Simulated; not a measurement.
Start from WSe$_{2}$ in the 2H-MoS2 type structure (space group P6_3/mmc, No. 194; layered, stacked along the Cartesian z axis).

```
CELL_PARAMETERS angstrom
      3.29952     0.00000     0.00000
     -1.64976     2.85747     0.00000
      0.00000     0.00000    13.14745
ATOMIC_POSITIONS crystal
  W  0.33333 0.66667 0.25000
  W  0.66667 0.33333 0.75000
  Se 0.33333 0.66667 0.62334
  Se 0.66667 0.33333 0.12334
  Se 0.66667 0.33333 0.37666
  Se 0.33333 0.66667 0.87666
```

Cartesian axes are those of the cell as printed.

Level of theory: r2SCAN+rVV10/PAW, without spin-orbit coupling, earlier PAW set.

Before the change:

| Quantity | Result |
|---|---|
| Band gap | 1.12 eV |
| Gap character | indirect, Γ → k = (0.182, 0.182, 0) in the run's primitive reciprocal basis |

Modification: compressive biaxial strain of 0.44 % in the plane normal to [001], as in epitaxy on a mismatched substrate; the out-of-plane cell vector and the atoms relax.

**Question.** Predict the new band gap.

**Answer.** The band gap rises by 0.014 eV (1.12 eV → 1.14 eV).

**Question.** Predict the new in-plane stress.

**Answer.** The mean in-plane stress (compression positive) is +1.1 GPa.

**Question.** Predict the new out-of-plane strain.

**Answer.** The out-of-plane strain amounts to +0.19 %.

**Question.** Estimate the effect on the gap character.

**Answer.** The gap character does not change: the gap stays indirect, from Γ to the same k-point on the line between Γ and K.

Spin-orbit coupling, missing from the scalar runs, can matter with W. Whether these cells are dynamically stable was not tested.
